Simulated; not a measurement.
Starting structure for a constructed model of the (111)B surface of 3C silicon carbide, C-terminated, (√3x√3)R30° Ag adatom at H3 (bottom of the slab: 3 H on 3 bottom sites).

```xyz
28
Lattice="4.6457 2.6822 0.0000 -4.6457 2.6822 0.0000 0.0000 0.0000 27.5000" Properties=species:S:1:pos:R:3 pbc="T T T"
Si    -1.5486     0.8941     9.6495
Si     1.5486     0.8941     9.6495
Si     0.0000     3.5763     9.6495
C     -3.0971     1.7881    10.2817
C      0.0000     1.7881    10.2817
C      3.0971     1.7881    10.2817
Si    -3.0971     1.7881    12.1783
Si     0.0000     1.7881    12.1783
Si     3.0971     1.7881    12.1783
C      0.0000     0.0000    12.8105
C     -1.5486     2.6822    12.8105
C      1.5486     2.6822    12.8105
Si     0.0000     0.0000    14.7071
Si    -1.5486     2.6822    14.7071
Si     1.5486     2.6822    14.7071
C     -1.5486     0.8941    15.3393
C      1.5486     0.8941    15.3393
C      0.0000     3.5763    15.3393
Si    -1.5486     0.8941    17.2359
Si     1.5486     0.8941    17.2359
Si     0.0000     3.5763    17.2359
C     -3.0971     1.7881    17.8681
C      0.0000     1.7881    17.8681
C      3.0971     1.7881    17.8681
H     -1.5486     0.8941     8.1695
H      1.5486     0.8941     8.1695
H      0.0000     3.5763     8.1695
Ag     0.0000     0.0000    19.3305
```

All values below come from PBE (plane waves to 420 eV, PAW).

Slab: 28 atoms, 11.2 Å thick at the start with caps and adatoms (thin: gaps and levels are the slab's own); k 6x6x1, smearing 0.025 eV, dipole-corrected; 6 atoms held, the rest relaxed; start symmetry kept, larger cells not searched; no spin (no spin-polarised run to compare, though such a face may carry moments), no spin-orbit, no U. Held atoms (counted from 1): 1, 2, 3, 4, 5, 6.

Which atoms move most when this structure relaxes, how far, and what energy is gained?

the energy falls by 0.45 eV. It is one candidate, not shown to be the stable structure of the face. Moves over a fifth of the largest (Å, atoms counted from 1):

| atom | Δx | Δy | Δz |
|---|---|---|---|
| Ag28 | 0.00 | 0.00 | 0.15 |
| C22 | -0.02 | 0.01 | -0.11 |
| C23 | 0.00 | -0.03 | -0.11 |
| C24 | 0.02 | 0.01 | -0.11 |
| Si19 | -0.02 | 0.01 | 0.04 |
| Si20 | 0.02 | 0.01 | 0.04 |
| Si21 | 0.00 | -0.02 | 0.04 |

Path of the relaxation:

```
step  E − E_final (eV)
----  ----------------
1                0.448
2                0.124
3                0.004
4                0.000
5                0.000
6                0.000
```
